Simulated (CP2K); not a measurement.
CP2K run on YSF (P4/nmm, 6 atoms in the cell): self-consistent single point.

Method: CP2K with PBEsol, GPW, DZVP-MOLOPT-SR-GTH basis, GTH-PBE potentials (GTH_POTENTIALS).

The change in words: lattice scaled by 0.98. Reference geometry:
```yaml
crystal:
  lattice:
    - [3.76469, 0.00000, 0.00000]
    - [0.00000, 3.76469, 0.00000]
    - [0.00000, 0.00000, 6.81165]
  atoms:
    - { symbol: Y, position: [0.00000, 0.50000, 0.22723] }
    - { symbol: Y, position: [0.50000, 0.00000, 0.77277] }
    - { symbol: S, position: [0.00000, 0.50000, 0.64557] }
    - { symbol: S, position: [0.50000, 0.00000, 0.35443] }
    - { symbol: F, position: [0.00000, 0.00000, 0.00000] }
    - { symbol: F, position: [0.50000, 0.50000, 0.00000] }
```

Reference input (self-consistent single point, DFT PBEsol, GPW, DZVP-MOLOPT-SR-GTH basis, GTH-PBE potentials (GTH_POTENTIALS)): CUTOFF = 550 Ry; REL_CUTOFF = 50 Ry; KPOINTS/SCHEME = MONKHORST-PACK 6 6 4; GAMMA_CENTERED = T; XC_FUNCTIONAL = PBE:PBESOL; Y/BASIS_SET = DZVP-MOLOPT-SR-GTH-q11; Y/POTENTIAL = GTH-PBE-q11; S/BASIS_SET = DZVP-MOLOPT-SR-GTH-q6; S/POTENTIAL = GTH-PBE-q6; F/BASIS_SET = DZVP-MOLOPT-SR-GTH-q7; F/POTENTIAL = GTH-PBE-q7; METHOD = GPW. This run's input differs from it in these lines:

```diff
@@ -62,5 +62,5 @@
     &CELL
-      A 3.76468900 0.00000000 0.00000000
-      B 0.00000000 3.76468900 0.00000000
-      C 0.00000000 0.00000000 6.81165100
+      A 3.68939500 0.00000000 0.00000000
+      B 0.00000000 3.68939500 0.00000000
+      C 0.00000000 0.00000000 6.67541800
       PERIODIC XYZ
```

Log, with long lists cut:

```
 SCF WAVEFUNCTION OPTIMIZATION

  Step     Update method      Time    Convergence         Total energy    Change
     1 NoMix/Diag. 0.30E+00      -     1.63171689      -146.3308203827 -1.46E+02
     2 Broy./Diag. 0.30E+00      -     0.05693726      -143.7729614271  2.56E+00
     3 Broy./Diag. 0.30E+00      -     0.03440487      -145.5005659520 -1.73E+00
     4 Broy./Diag. 0.30E+00      -     0.01111313      -145.7983650892 -2.98E-01
     5 Broy./Diag. 0.30E+00      -     0.00277436      -145.6707033255  1.28E-01
     6 Broy./Diag. 0.30E+00      -     0.00213984      -145.7211628678 -5.05E-02
   [... 2 lines left out ...]
     9 Broy./Diag. 0.30E+00      -     0.00005373      -145.7039960773  2.58E-05
    10 Broy./Diag. 0.30E+00      -     0.00000859      -145.7041403895 -1.44E-04
    11 Broy./Diag. 0.30E+00      -     0.00001268      -145.7038669666  2.73E-04
    12 Broy./Diag. 0.30E+00      -     0.00000048      -145.7038294310  3.75E-05
  *** SCF run converged in    12 steps ***

  Overlap energy of the core charge distribution:               0.00000000000003
  Self energy of the core charge distribution:               -320.70384546760096
  Core Hamiltonian energy:                                     78.87494003731798
  Hartree energy:                                             120.10795355807220
  Exchange-correlation energy:                                -23.98287755882326

  Total energy:                                              -145.70382943103399

                     Mulliken Population Analysis

 #  Atom  Element  Kind  Atomic population                           Net charge
       1     Y        1         10.503750                              0.496250
       2     Y        1         10.503750                              0.496250
   [... lines left out ...]

 STRESS| Analytical stress tensor [bar]
 STRESS|                        x                   y                   z
 STRESS|      x        5.87188811693E+04   1.17481413383E-04   1.81322806844E-04
 STRESS|      y        1.17481413383E-04   5.87188350985E+04  -6.01130271345E-05
 STRESS|      z        1.81322806844E-04  -6.01130271345E-05   5.46222189234E+04
 STRESS| 1/3 Trace                                             5.73533117304E+04
```

The run converged in 12 iterations. Against the reference run the free energy goes up by 10.3 meV/atom, the pressure goes from -1.83 to 5.74 GPa, the largest force goes from 0.139 to 0.254 eV/Å and the gap on the mesh goes from 1.187 to 1.014 eV.

The starting cell comes from a database of computed structures (which also holds hypothetical and non-ambient phases and stackings), without a prior relaxation at this level. Its lattice was rescaled by a random factor within 2.5 % of one. For this run, on top of that: lattice scaled by 0.98. Values carry the incompleteness of an atom-centred basis. The potentials were made for another functional than the one used. With a pressure of about 6 GPa the cell is away from its equilibrium volume at this level.

Cost on one core of a shared machine: roughly 70 s.
